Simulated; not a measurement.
Input:

```xyz
10
Lattice="2.5485 1.4714 4.5923 -2.5485 1.4714 4.5923 0.0000 -2.9427 4.5923" Properties=species:S:1:pos:R:3 pbc="T T T"
Fe     0.0000     0.0000     4.8924
Fe     0.0000     0.0000     1.9961
Fe     0.0000     0.0000     8.8846
Fe     0.0000     0.0000    11.7809
O     -0.9922     1.4714     8.0366
O     -0.7781    -1.5950     8.0366
O      1.7703     0.1236     8.0366
O      0.9922    -1.4714     5.7404
O      0.7781     1.5950     5.7404
O     -1.7703    -0.1236     5.7404
```

Spin-polarised, with starting moments of sign Fe+ Fe+ Fe+ Fe+ O+ O+ O+ O+ O+ O+.

Computed with r2SCAN, spin-orbit coupling left out. k-mesh 8×8×8 (Γ-centred); smearing 0.05 eV (Fermi–Dirac).

Question: Predict the gap character and band gap.

Answer: 
```json
{
  "gap_character": "indirect, Γ → Γ–S₀ (75 % along)",
  "band_gap": "0.35 eV"
}
```

This is the corundum structure of hematite, relaxed in its R-3c symmetry with ferromagnetic order. No Hubbard U is applied. Real hematite is an antiferromagnetic insulator, so this gap belongs to the ferromagnetic state and not to the ground state. The valence band edge is spin-up and the conduction band edge spin-down, so the gap is a spin-flip gap.
